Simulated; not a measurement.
Consider a 16-atom cell of Cd(Te,S) started in the zinc blende structure, site fractions Te 0.625, S 0.375, short-range order -0.07 among the nearest mixed sites of the first mixed sublattice (0 is random, a negative value favours unlike neighbours), space group R3m at the end, an ordered arrangement that its symmetry holds. Its start:

```xyz
16
Lattice="0.0000 6.3780 6.3780 6.3789 -0.0009 6.3789 6.3780 6.3780 0.0000" Properties=species:S:1:pos:R:3 pbc="T T T"
Cd    -0.0114     0.0114    -0.0114
Cd     3.0713     3.3067    -0.1469
Cd     3.2059    -0.2493     3.2059
Cd     6.6273     3.1721     3.2059
Cd    -0.1469     3.3067     3.0713
Cd     3.0713     6.5250     3.0713
Cd     3.2059     3.1721     6.6273
Cd     6.4872     6.2689     6.4872
Te     1.6576     1.5981     1.6576
Te     4.7800     4.7204     1.6576
Te     4.7249     1.6532     4.7248
S      7.9165     4.8396     4.7825
Te     1.6576     4.7204     4.7800
Te     4.8387     7.9173     4.8387
S      4.7825     4.8396     7.9165
S      7.9165     7.9736     7.9165
```

The mixing enthalpy is taken against the end members in the zinc blende type (which need not be the stable form of CdS), relaxed in the same cell and mesh.

Computed with PBE (plane waves to 420 eV, PAW). Spin–orbit coupling is left out; with elements this heavy it can move edges by tenths of an eV. Its k-point mesh 4×4×4, Fermi–Dirac width 0.01 eV.

| end member | weight | volume per atom (Å³) | PBE gap (eV) |
|---|---|---|---|
| CdTe | 0.625 | 36.26 | 0.58 |
| CdS | 0.375 | 25.99 | 1.04 |

### Question
Predict the alloy's volume, bond lengths, mixing enthalpy and gap.

### Answer
The volume per atom is 32.19 Å³, the Cd–Te bonds (within 1.22 times the sum of covalent radii) is 2.831 Å on average, from 2.787 to 2.876 (20) and the Cd–S bonds (within 1.22 times the sum of covalent radii) is 2.641 Å on average, from 2.584 to 2.701 (12). The mixing enthalpy per site of the mixed sublattice is 86 meV. The departure of the mean lattice parameter from Vegard's line is under 0.15 %, inside the noise of the relaxations. The PBE gap over the mesh and listed points off it comes out as 0.14 eV and the gap bowing from this cell (PBE) is 2.6 eV.
